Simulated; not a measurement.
# Zr (ω phase, P6/mmm, No. 191, 3 atoms in the cell): properties by level of theory

```
level (code)     equilibrium lattice constant a (Å)  lattice parameter c (Å)  bulk modulus B0 (GPa)  cohesive energy (eV/atom)
---------------  ----------------------------------  -----------------------  ---------------------  -------------------------
LDA                                  4.922                    3.083                    108                       7.42
PBEsol                               4.972                    3.111                    102                       6.80
r²SCAN                               5.039                    3.157                   97.4                       5.69
```

Caveats: the bulk modulus is −V dP/dV from two cells at ±2 % in volume, scaled evenly from the relaxed cell with c/a held fixed (LDA, PBEsol, r²SCAN). The program's density-functional and Hartree–Fock values are scalar-relativistic unless marked +SOC, with PAW data made under PBE.

Static lattice: no zero-point or thermal effects.

This is the ω phase, which zirconium takes under pressure, and not the hcp α phase that is stable at ambient conditions. The starting cell was built by geometry and relaxed at each level.

The program is an electronic-structure code.
